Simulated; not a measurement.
# Zn(S,Se): Zn8S7Se

A 64-atom cell of Zn(S,Se) started in the zinc blende structure, site fractions S 0.875, Se 0.125, short-range order 0.00 among the nearest mixed sites of the first mixed sublattice (0 is random, a negative value favours unlike neighbours), space group P1 at the end.

The mixing enthalpy is taken against the end members in the zinc blende type, relaxed in the same cell and mesh.

The numbers are results of PBE (plane waves to 420 eV, PAW), not measurements. Spin–orbit coupling is left out; PBE gaps are too small against experiment. Its k-point mesh 2×2×2 shifted by 0.5, 0.5, 0.5, Fermi–Dirac width 0.01 eV.

- volume per atom: 20.56 Å³
- S–Zn bonds (within 1.22 times the sum of covalent radii): 2.361 Å on average, from 2.348 to 2.372 (112)
- Se–Zn bonds (within 1.22 times the sum of covalent radii): 2.454 Å on average, from 2.446 to 2.461 (16)
- mixing enthalpy per site of the mixed sublattice: 7 meV
- departure of the mean lattice parameter from Vegard's line: under 0.15 %, inside the noise of the relaxations
- PBE gap over the mesh and listed points off it: 1.86 eV

```yaml
crystal:
  lattice:
    - [10.95866, 0.00041, 0.00001]
    - [0.00041, 10.95887, -0.00009]
    - [0.00001, -0.00009, 10.95852]
  atoms:
    - { symbol: Zn, position: [0.50035, 0.00176, 0.00011] }
    - { symbol: Zn, position: [0.75039, 0.24922, 0.00126] }
    - { symbol: Zn, position: [0.75042, 0.00181, 0.24974] }
    - { symbol: Zn, position: [0.99489, 0.00523, 0.00478] }
    - { symbol: Zn, position: [0.24966, 0.24923, 0.99944] }
    - { symbol: Zn, position: [0.50526, 0.49474, 0.00482] }
    - { symbol: Zn, position: [0.75085, 0.75029, 0.99962] }
    - { symbol: Zn, position: [0.24967, 0.00111, 0.25089] }
    - { symbol: Zn, position: [0.50009, 0.24839, 0.24993] }
    - { symbol: Zn, position: [0.75099, 0.49961, 0.25044] }
    - { symbol: Zn, position: [0.50103, 0.00164, 0.49849] }
    - { symbol: Zn, position: [0.75081, 0.24901, 0.50015] }
    - { symbol: Zn, position: [0.75064, 0.00111, 0.74978] }
    - { symbol: Zn, position: [0.99972, 0.49912, 0.00005] }
    - { symbol: Zn, position: [0.24939, 0.75021, 0.01021] }
    - { symbol: Zn, position: [0.99900, 0.24987, 0.25041] }
    - { symbol: Zn, position: [0.24501, 0.49427, 0.24574] }
    - { symbol: Zn, position: [0.50553, 0.75443, 0.24614] }
    - { symbol: Zn, position: [0.99988, 0.00145, 0.49971] }
    - { symbol: Zn, position: [0.24914, 0.24899, 0.49828] }
    - { symbol: Zn, position: [0.50001, 0.49025, 0.49971] }
    - { symbol: Zn, position: [0.75472, 0.75464, 0.49401] }
    - { symbol: Zn, position: [0.25357, 0.00649, 0.74634] }
    - { symbol: Zn, position: [0.50103, 0.24948, 0.75049] }
    - { symbol: Zn, position: [0.75469, 0.49428, 0.75500] }
    - { symbol: Zn, position: [0.99967, 0.75056, 0.25023] }
    - { symbol: Zn, position: [0.99890, 0.49891, 0.49853] }
    - { symbol: Zn, position: [0.24511, 0.75465, 0.50412] }
    - { symbol: Zn, position: [0.99986, 0.24876, 0.75003] }
    - { symbol: Zn, position: [0.24501, 0.49507, 0.74559] }
    - { symbol: Zn, position: [0.50016, 0.75980, 0.75017] }
    - { symbol: Zn, position: [0.99453, 0.74562, 0.74608] }
    - { symbol: S, position: [0.62535, 0.12519, 0.12518] }
    - { symbol: S, position: [0.87501, 0.37449, 0.12522] }
    - { symbol: S, position: [0.87505, 0.12521, 0.37487] }
    - { symbol: S, position: [0.12479, 0.12645, 0.12644] }
    - { symbol: S, position: [0.37502, 0.37184, 0.12508] }
    - { symbol: S, position: [0.62806, 0.62483, 0.12514] }
    - { symbol: S, position: [0.87375, 0.87540, 0.12639] }
    - { symbol: S, position: [0.37499, 0.12523, 0.37473] }
    - { symbol: S, position: [0.62688, 0.37178, 0.37335] }
    - { symbol: S, position: [0.87624, 0.62470, 0.37347] }
    - { symbol: S, position: [0.62543, 0.12521, 0.62483] }
    - { symbol: S, position: [0.87624, 0.37312, 0.62470] }
    - { symbol: S, position: [0.87376, 0.12640, 0.87506] }
    - { symbol: S, position: [0.12178, 0.62338, 0.12658] }
    - { symbol: S, position: [0.37645, 0.87837, 0.12664] }
    - { symbol: S, position: [0.12325, 0.37317, 0.37493] }
    - { symbol: Se, position: [0.37380, 0.62506, 0.37363] }
    - { symbol: S, position: [0.62655, 0.87824, 0.37364] }
    - { symbol: S, position: [0.12439, 0.12648, 0.62350] }
    - { symbol: S, position: [0.37355, 0.37043, 0.62506] }
    - { symbol: Se, position: [0.62766, 0.62486, 0.62486] }
    - { symbol: S, position: [0.87498, 0.87693, 0.62365] }
    - { symbol: S, position: [0.37633, 0.12655, 0.87538] }
    - { symbol: S, position: [0.62648, 0.37184, 0.87644] }
    - { symbol: S, position: [0.87500, 0.62358, 0.87662] }
    - { symbol: S, position: [0.12341, 0.87682, 0.37470] }
    - { symbol: S, position: [0.12207, 0.62350, 0.62342] }
    - { symbol: S, position: [0.37491, 0.87955, 0.62318] }
    - { symbol: S, position: [0.12339, 0.37312, 0.87526] }
    - { symbol: Se, position: [0.37500, 0.62347, 0.87613] }
    - { symbol: S, position: [0.62692, 0.87823, 0.87664] }
    - { symbol: Se, position: [0.12353, 0.87656, 0.87495] }
```
